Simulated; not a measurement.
**By hand: energy of one form of C over another**

Consider the energy of one form of C over another. The value is E(A) − E(B), in meV per atom.

A: C (P4₁2₁2), 12 atoms in the cell; this is a structure built by hand that this text hasn't matched to a measured one.
```
C
1.0
    3.78610     0.00000     0.00000
    0.00000     3.78610     0.00000
    0.00000     0.00000     4.65537
C
12
Direct
  0.92426   0.07574   0.75000
  0.42426   0.42426   0.00000
  0.07574   0.92426   0.25000
  0.57574   0.57574   0.50000
  0.62075   0.16669   0.53297
  0.33331   0.12075   0.78297
  0.37925   0.83331   0.03297
  0.66669   0.87925   0.28297
  0.12075   0.33331   0.21703
  0.83331   0.37925   0.96703
  0.87925   0.66669   0.71703
  0.16669   0.62075   0.46703
```

B: C (graphite, P6₃/mmc), 4 atoms in the cell. Conventional cell: a = 2.4650 Å, b = 2.4650 Å, c = 6.7411 Å, α = 90.00°, β = 90.00°, γ = 120.00°.

Setting: static, neutral cells (PAW) whose structures rest at the PBE+D3(BJ) level. The program runs with its PAW set soft_1. Other levels take these structures. The lattices are those relaxed with PBE+D3(BJ), so at other levels the solids can be strained. A dispersion term (D3(BJ), or D4 for r2SCAN) was computed beside these levels and is taken off wherever the name lacks it. No phonons were computed, so the higher form may be unstable once its symmetry is let go.

Total energies of the cells in eV, at zero smearing width. They compare only within one column; the weights balance every element.

| cell | atoms | weight | r2SCAN |
|---|---|---|---|
| A: C (P4₁2₁2) | 12 | +1 | -3007.38546 |
| B: C (graphite) | 4 | −3 | -1006.65673 |

r2SCAN: (-3007.38546) − 3 × (-1006.65673) = 12.585 eV; dividing by 12 atoms gives 1049 meV/atom.

What follows from the r2SCAN value: Against the thermal energy at 300 K, k_BT = 25.9 meV, the difference of 1048.7 meV per atom is 40 k_BT. To turn the order at 1000 K, where k_BT = 86.2 meV, the higher one would need 12 k_B per atom more entropy.
